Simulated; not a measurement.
Defect migration in germanium: interstitial H, charge state -1. The step: several atoms move together, H the farthest; the atom moves 2.21 Å along (-0.10, -0.35, 0.12) of the unit cell; the moving atom starts with neighbours 2 Ge at 1.68 Å and ends with Ge at 1.68 Å. DFT values are from the program (plane-wave PAW, 420 eV unless said) in a cell of 64 host sites, spin-restricted, static, with no finite-size correction. The charge state is imposed; whether it is stable for some Fermi level was not computed. Sites that were not tried may lie lower. For the PBE band: the saddle point's order was not checked. PBE nearly closes germanium's gap, so the added electron may sit partly in conduction-band states rather than on the defect, and the barriers for this charge are uncertain.

| Level | Forward barrier (eV) | Cost of the band or of the saddle's single point |
|---|---|---|
| CHGNet universal potential (has no charge state), its own band | 0.24 | - |
| PBE, one k-point at (0.250, 0.250, 0.250), band relaxed | 0.61 | about 90 core-minutes (a rough figure) |
| r2SCAN at 500 eV, one k-point at (0.250, 0.250, 0.250), same geometries | 0.67 | roughly 8 core-minutes |

The program is an electronic-structure code.
